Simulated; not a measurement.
Consider this model of amorphous In$_{40}$O$_{60}$.

```
In2O3
1.0
   11.14568     0.51706     0.19571
    0.51706    11.51540     0.06743
    0.19571     0.06743    11.08158
In O
40 60
Cartesian
  1.17574  11.44550   3.86792
  5.19639  11.78026  10.06220
  4.46545   9.07733   2.16853
  8.48575  10.86696   9.02787
  0.84600   4.90483  10.62810
 11.28417   6.72876   5.04240
  9.46465  10.02003   4.14316
 11.03733   8.67288  10.17365
  6.08941   7.77118   7.90446
  2.66412   5.71921   7.87897
  0.50764   3.09595   2.57936
  6.32481   9.69844   5.44155
  3.26696   8.28792   9.95466
  2.88761   2.47449   8.44271
  2.12808  11.27023   9.96492
  3.43797  10.69797   6.88980
  7.53389   9.71416   1.22239
  8.43000   3.98019   0.66768
  8.98533   8.11810   7.06612
  5.70554   4.50273   6.33271
  0.89686   8.89517   6.75820
  3.66027   3.27486   0.31795
 10.43616  11.38699   0.94206
  2.81832   5.95096   2.23969
  3.78285   0.57073   3.21640
  8.63375   1.66763   3.44200
  6.89492   3.01849   9.02987
  9.74141   6.63340   2.10796
  5.47145   3.94567   3.10987
 10.45604   2.28663   9.10721
  6.35532   1.25817   1.12626
  1.44972   8.64716   2.04996
  6.07469   6.37608   0.17701
  9.16269   4.45949   5.79614
  2.60147   3.48150   4.95774
  8.95852   1.30382   6.55824
  8.97375   5.48165   8.77398
  7.30187   6.95086   3.81348
  5.44664   1.36614   6.44406
  3.87627   7.32615   5.18826
  1.11432   9.48184  11.10351
  7.65269   5.98778   1.73570
 11.10937  10.47327   2.82444
  4.10560   0.52374   7.94181
 10.44529   9.08704   8.25896
  7.29912   2.89807   2.18186
  4.79625   2.87645   5.05493
  1.32083   1.07192   8.21144
  3.89752  10.22609  10.55865
 10.62516   1.81849   2.70685
  7.56339   4.47959   7.41113
 10.55728   6.96262  11.18341
  4.56243   6.18680   6.89102
  4.99882   7.13813   9.57526
  9.31144   6.03486   4.20395
  8.60505  11.67729   2.02432
  0.58477   6.70692   2.67348
  6.44906   5.15592   4.48110
  2.01936   1.73642   3.80640
  5.55538   8.28265   3.91105
  1.83558   6.97364   6.17268
  4.53403   2.24686   2.13247
  7.80378  11.01722   4.92330
  2.94992   7.87532   3.42709
  8.58383   8.56081   2.78506
  2.28876   9.55616   8.35539
  5.99988   8.34782   0.89634
  4.65848   8.91540   6.61050
  8.07549   2.72538   5.11281
  7.11146   1.20363   7.70013
  4.87743  11.45874   5.28553
  3.03371   7.66597   0.92424
  7.99689   7.29821   8.81935
  1.85045  10.35330   5.58567
 10.46479   8.73098   5.51094
 10.26825   4.57235   1.49664
  7.34085   9.68331   7.69775
  4.68995   5.02988   1.27987
  5.58948   2.30488  10.57509
  1.69932   6.84575   9.40190
  0.61639   4.15019   4.41253
  2.33045   3.87166   6.95068
  5.04723   3.13481   7.85013
 10.33892  11.89771   4.95006
  3.01678   1.54735  10.46924
 10.19246  11.87229   8.38740
  9.42257   9.97103  10.91660
  3.59526   5.12299   4.00832
  5.76931  10.95587   2.13186
  7.27499   7.72054   5.88485
 11.16726   1.33353  10.92169
 10.52459   4.41612   9.69056
 10.03240   3.02083   7.12614
  2.86296  10.59902   2.62158
  2.72509   4.28660   9.67248
  1.89939   4.18144   1.31191
  7.10876  11.23166  10.65412
  7.35943   4.90264  10.25080
  8.52548   2.41011  10.31960
 10.00851   6.15274   6.89944
```

Methods: PBE, scalar-relativistic without spin-orbit coupling; r2SCAN, scalar-relativistic without spin-orbit coupling. Neutral PBE cell, which sets geometry, pressure and energy: sampling: a 2×2×2 Γ-centred mesh; Fermi-Dirac width 0.02 eV; no spin polarisation.

A CHGNet melt-quench gave the starting glass, which DFT then relaxed. O atoms were pushed apart under 1.9 Å during the dynamics, to hinder bonds among them. The hot cell was widened where its pressure passed 15 GPa and brought back towards the set density. It is the lowest in DFT energy of 4 quenches. It is a model cell: composition and starting density were chosen by hand, and all elements were melted together. No dispersion term was used. Cooling ran many orders faster than in experiment, which tends to leave more defects and strain. One small periodic cell is one sample of the glass; other quenches scatter about these values. Volume and shape were free in the relaxation.

Q: Give the pressure, the energy against reference phases and the spacing of the highest filled and lowest empty levels.

A: 
The pressure on a 2×2×2 Γ-centred mesh is 0.06 GPa and the largest force and stress component on that mesh (the relaxation ran on the zone centre alone) is 0.05 eV/Å and 0.1 GPa. The energy relative to bixbyite In2O3 (lowest mix at this level among the phases computed, not always the ambient ones) comes out as 0.159 eV/atom and the level gap on a 2×2×2 Γ-centred mesh (PBE) comes out as 0.31 eV. The level gap at the zone centre (PBE) is 0.33 eV and the level gap at the zone centre (r2SCAN) is 0.75 eV. The distance between the nearest levels spread over more than a fifth of the atoms or a third of the atoms of their main element (six at least) (PBE, zone centre) comes out as 0.61 eV.

Q: At PBE and the zone centre, how localised are the states just below and above the Fermi level (participation number: the atoms over which a state spreads)?

A: The highest filled state is spread over 3.2 atoms' worth, largest on O93, with weights by element (charge in smoothed Voronoi cells) O 0.95, In 0.05. The lowest empty state is spread over 94.1 atoms' worth, largest on O86, with weights by element (charge in smoothed Voronoi cells) O 0.57, In 0.43.

At PBE the levels at the filled edge of the gap are localised (band-tail or defect states), and the nearest spread-out levels lie 0.6 eV apart at the zone centre. The gap between the highest filled and lowest empty levels, 0.31 eV on the mesh, is well above the smearing width of 0.02 eV, but it is a value of this cell and mesh.

Neighbours within In-In 3.12 Å, In-O 2.60 Å, O-O 1.58 Å count as bonded. Two cations that share two anions don't count as bonded, nor two that share one unless they lie closer than In-In 3.04 Å.
